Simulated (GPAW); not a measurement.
**A short convergence ladder for ZrO₂ (I4mm, 3 atoms in the cell)**

```yaml
crystal:
  lattice:
    - [0.00000, 2.55773, 2.55773]
    - [2.55773, 0.00000, 2.55773]
    - [2.55773, 2.55773, 0.00000]
  atoms:
    - { symbol: Zr, position: [0.00977, 0.00977, 0.99023] }
    - { symbol: O, position: [0.25000, 0.25000, 0.25000] }
    - { symbol: O, position: [0.75000, 0.75000, 0.75000] }
```

Base method: PBE, LCAO dzp, GPAW PAW datasets PBE (gpaw-data 1.0.1) (GPAW).

Base settings: mode = lcao; h = 0.18 Å; basis = dzp; xc = PBE; kpts = 4 4 4; mesh shift (steps) = 0 0 0; occupations.name = fermi-dirac; occupations.width = 0.01 eV; convergence.density = 1e-05 e/electron; symmetry.symmorphic = false.

Core times come from one kind of shared machine, to one figure; runs under 30 s give none.

**The k-point mesh**

The second cell is the first with its lattice scaled by 0.98.

Only quantities that move along the ladder and can be compared are tabulated.

| kpts | free energy less the last step's (meV/atom) | energy of the compressed cell less the first (meV/atom) | largest difference of a force vector from the last step's (eV/Å) | gap on the mesh (eV) | core time / last (rough) |
|---|---|---|---|---|---|
| 2 2 2 | 185.41 | 37.91 | 0.371 | 2.835 | 0.2 |
| 4 4 4 | 0.81 | 17.11 | 0.001 | 3.128 | 0.3 |
| 5 5 5 | -0.30 | 17.16 | 0.001 | 3.322 | 0.7 |
| 6 6 6 | 0.00 | 17.25 | 0.000 | 3.129 | 1 |

Coarsest kpts that holds the energy of the compressed cell less the first within 2 meV/atom of the last step, with all finer ones: 4 4 4, at about 0.3 of the last step's time; the step before is off by 21 meV/atom.

Coarsest kpts that holds the free energy within 1 meV/atom of the last step, with all finer ones: 4 4 4, at about 0.3 of the last step's time; the step before is off by 190 meV/atom.

The gap on the mesh jumps up and down from mesh to mesh; it is no smooth measure of convergence.

On the base run: the starting cell has typed, rounded lattice constants, without a prior relaxation at this level. Its lattice was rescaled by up to half a per cent. One atom was moved a little off its site on purpose. Values carry the incompleteness of an atom-centred basis.
